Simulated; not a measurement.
MoCl6: element substitutions

Consider MoCl6 (space group P-31m, No. 162; a cell from a computed database, its experimental status unchecked).

```
MoCl6
1.0
    6.12848     0.00000     0.00000
   -3.06424     5.30742     0.00000
    0.00000     0.00000     5.49210
Mo Cl
1 6
Direct
  0.00000   0.00000   0.50000
  0.30458   0.30458   0.25902
  0.69542   0.69542   0.74098
  0.69542   0.00000   0.25902
  0.30458   0.00000   0.74098
  0.00000   0.69542   0.25902
  0.00000   0.30458   0.74098
```

Each row replaces one element on all its sites; cell and atoms are relaxed.

Computed with plane-wave PAW DFT at the PBEsol level (unnamed code 420 eV), no SOC.

```
variant  band gap  lattice parameter a
-------  --------  -------------------
base      0.96 eV              6.128 Å
Cl → S       zero              7.175 Å
Mo → Re      zero              6.028 Å
Mo → W    1.57 eV              6.238 Å
```

The magnetic state is the one reached from the starting moments; the real material's order can differ, and small cells can't hold many antiferromagnetic ones. Spin-orbit coupling, missing from the scalar runs, can matter with W and with open-shell Re. The hexachlorides consist of separate octahedral molecules held together largely by dispersion, which PBEsol lacks, so their lattice parameters are uncertain. No phonon test of stability was made. As relaxed here, MoS6, ReCl6 and WCl6 are hypothetical phases, not in the database extracts checked. No Hubbard U is applied, and correlation can decide whether such a compound is a metal. Spin-polarised in the final run: ReCl6; the other runs are not. MoS6 changed shape or symmetry markedly on relaxing and may have left the parent's structure type. MoS6 has a high density of states at the Fermi level and may be magnetic at this level.
